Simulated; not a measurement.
Step 3 of the relaxation of S interstitial in rock-salt TiN, charge 0: positions (Å) and forces (eV/Å). Level of theory: PBE, PAW (plane waves to 420 eV). 4×4×4 shifted k-points, no spin polarisation. The relaxation began from host sites. No random moves were made, so the site's symmetry is held. Other starts of this defect can end lower.

```
65
Lattice="8.4938 0.0000 0.0000 0.0000 8.4938 0.0000 0.0000 0.0000 8.4938" Properties=species:S:1:pos:R:3:forces:R:3 pbc="T T T"
Ti    -0.1772    -0.1772    -0.1772   -0.1254   -0.1254   -0.1254
Ti    -0.1772     2.3006     2.3006   -0.1254    0.1254    0.1254
Ti     2.3006    -0.1772     2.3006    0.1254   -0.1254    0.1254
Ti     2.3006     2.3006    -0.1772    0.1254    0.1254   -0.1254
N     -0.0671    -0.0671     2.1905   -0.9560   -0.9560    0.9560
N     -0.0671     2.1905    -0.0671   -0.9560    0.9560   -0.9560
N      2.1905    -0.0671    -0.0671    0.9560   -0.9560   -0.9560
N      2.1905     2.1905     2.1905    0.9560    0.9560    0.9560
Ti    -0.0147    -0.0147     4.2640   -0.0947   -0.0947   -0.1176
Ti    -0.0147     2.1381     6.3532   -0.0947    0.0947    0.1176
Ti     2.1381    -0.0147     6.3532    0.0947   -0.0947    0.1176
Ti     2.1381     2.1381     4.2640    0.0947    0.0947   -0.1176
N     -0.0184    -0.0184     6.3119    0.0450    0.0450    0.1746
N     -0.0184     2.1418     4.3053    0.0450   -0.0450   -0.1746
N      2.1418    -0.0184     4.3053   -0.0450    0.0450   -0.1746
N      2.1418     2.1418     6.3119   -0.0450   -0.0450    0.1746
Ti    -0.0147     4.2640    -0.0147   -0.0947   -0.1176   -0.0947
Ti    -0.0147     6.3532     2.1381   -0.0947    0.1176    0.0947
Ti     2.1381     4.2640     2.1381    0.0947   -0.1176    0.0947
Ti     2.1381     6.3532    -0.0147    0.0947    0.1176   -0.0947
N     -0.0184     4.3053     2.1418    0.0450   -0.1746   -0.0450
N     -0.0184     6.3119    -0.0184    0.0450    0.1746    0.0450
N      2.1418     4.3053    -0.0184   -0.0450   -0.1746    0.0450
N      2.1418     6.3119     2.1418   -0.0450    0.1746   -0.0450
Ti     0.0089     4.2669     4.2669   -0.0107    0.1352    0.1352
Ti     0.0089     6.3504     6.3504   -0.0107   -0.1352   -0.1352
Ti     2.1146     4.2669     6.3504    0.0107    0.1352   -0.1352
Ti     2.1146     6.3504     4.2669    0.0107   -0.1352    0.1352
N     -0.0061     4.2515     6.3658    0.0191   -0.0531    0.0531
N     -0.0061     6.3658     4.2515    0.0191    0.0531   -0.0531
N      2.1295     4.2515     4.2515   -0.0191   -0.0531   -0.0531
N      2.1295     6.3658     6.3658   -0.0191    0.0531    0.0531
Ti     4.2640    -0.0147    -0.0147   -0.1176   -0.0947   -0.0947
Ti     4.2640     2.1381     2.1381   -0.1176    0.0947    0.0947
Ti     6.3532    -0.0147     2.1381    0.1176   -0.0947    0.0947
Ti     6.3532     2.1381    -0.0147    0.1176    0.0947   -0.0947
N      4.3053    -0.0184     2.1418   -0.1746    0.0450   -0.0450
N      4.3053     2.1418    -0.0184   -0.1746   -0.0450    0.0450
N      6.3119    -0.0184    -0.0184    0.1746    0.0450    0.0450
N      6.3119     2.1418     2.1418    0.1746   -0.0450   -0.0450
Ti     4.2669     0.0089     4.2669    0.1352   -0.0107    0.1352
Ti     4.2669     2.1146     6.3504    0.1352    0.0107   -0.1352
Ti     6.3504     0.0089     6.3504   -0.1352   -0.0107   -0.1352
Ti     6.3504     2.1146     4.2669   -0.1352    0.0107    0.1352
N      4.2515    -0.0061     6.3658   -0.0531    0.0191    0.0531
N      4.2515     2.1295     4.2515   -0.0531   -0.0191   -0.0531
N      6.3658    -0.0061     4.2515    0.0531    0.0191   -0.0531
N      6.3658     2.1295     6.3658    0.0531   -0.0191    0.0531
Ti     4.2669     4.2669     0.0089    0.1352    0.1352   -0.0107
Ti     4.2669     6.3504     2.1146    0.1352   -0.1352    0.0107
Ti     6.3504     4.2669     2.1146   -0.1352    0.1352    0.0107
Ti     6.3504     6.3504     0.0089   -0.1352   -0.1352   -0.0107
N      4.2515     4.2515     2.1295   -0.0531   -0.0531   -0.0191
N      4.2515     6.3658    -0.0061   -0.0531    0.0531    0.0191
N      6.3658     4.2515    -0.0061    0.0531   -0.0531    0.0191
N      6.3658     6.3658     2.1295    0.0531    0.0531   -0.0191
Ti     4.2456     4.2456     4.2456    0.0196    0.0196    0.0196
Ti     4.2456     6.3717     6.3717    0.0196   -0.0196   -0.0196
Ti     6.3717     4.2456     6.3717   -0.0196    0.0196   -0.0196
Ti     6.3717     6.3717     4.2456   -0.0196   -0.0196    0.0196
N      4.2508     4.2508     6.3664    0.0575    0.0575   -0.0575
N      4.2508     6.3664     4.2508    0.0575   -0.0575    0.0575
N      6.3664     4.2508     4.2508   -0.0575    0.0575    0.0575
N      6.3664     6.3664     6.3664   -0.0575   -0.0575   -0.0575
S      1.0617     1.0617     1.0617    0.0000    0.0000    0.0000
```

The cell's energy here lies 0.71 eV above the relaxed end, reached after 8 steps.
